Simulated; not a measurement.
Take NaCl in the rock salt structure (space group Fm-3m, No. 225; a = 5.602 Å) as the base.

The change: Rb takes the place of Na on all its sites, then cell and atoms are relaxed.

Levels (PAW): PBEsol (420 eV, no spin-orbit coupling); HSE06 (420 eV, scalar-relativistic without spin-orbit coupling).

The geometry is relaxed with PBEsol.

```
Quantity           Value
---------------  -------
PBEsol band gap  4.90 eV
```

What does HSE06 give at this geometry for the band gap?

The band gap grows by 1.46 eV, from 4.90 eV to 6.36 eV.

Single points use the geometry relaxed with PBEsol. No phonon test of stability was made.
